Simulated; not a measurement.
A geometry from early in the relaxation of Zr on the 1x1 (110) surface of bcc Mo, one in a 2x2 cell, started at the site 'hollow Mo-Mo-Mo'.

```
CELL_PARAMETERS angstrom
      5.47470     0.00000     0.00000
     -1.82490     5.16159     0.00000
      0.00000     0.00000    26.00000
ATOMIC_POSITIONS crystal
  Mo 0.25000 0.25000 0.37429
  Mo 0.25000 0.75000 0.37429
  Mo 0.75000 0.25000 0.37429
  Mo 0.75000 0.75000 0.37429
  Mo 0.00000 0.00000 0.45665
  Mo 0.00000 0.50000 0.45665
  Mo 0.50000 0.00000 0.45665
  Mo 0.50000 0.50000 0.45665
  Mo 0.24990 0.25010 0.54338
  Mo 0.25097 0.75092 0.54321
  Mo 0.74908 0.24903 0.54321
  Mo 0.75024 0.74976 0.54287
  Mo 0.99896 0.99916 0.62767
  Mo 0.00045 0.49955 0.62785
  Mo 0.49911 0.00088 0.62745
  Mo 0.50084 0.50104 0.62767
  Zr 0.18793 0.31207 0.73129
```

Slab: 17 atoms, 6.5 Å thick at the start under the adsorbate (thin: gaps and levels are the slab's own); k 6x6x1, smearing 0.1 eV, dipole-corrected; one frame; symmetry of the start imposed; spin-polarised, no spin-orbit, no U, no dispersion correction.

Q: Which of the free atoms feel forces over three tenths of the largest with PBE, and what are they? Held atoms (counted from 1): 1, 2, 3, 4, 5, 6, 7, 8.

A: 

```
atom  Fx (eV/Å)     Fy     Fz
----  ---------  -----  -----
Zr17       0.06  -0.04  -3.28
```
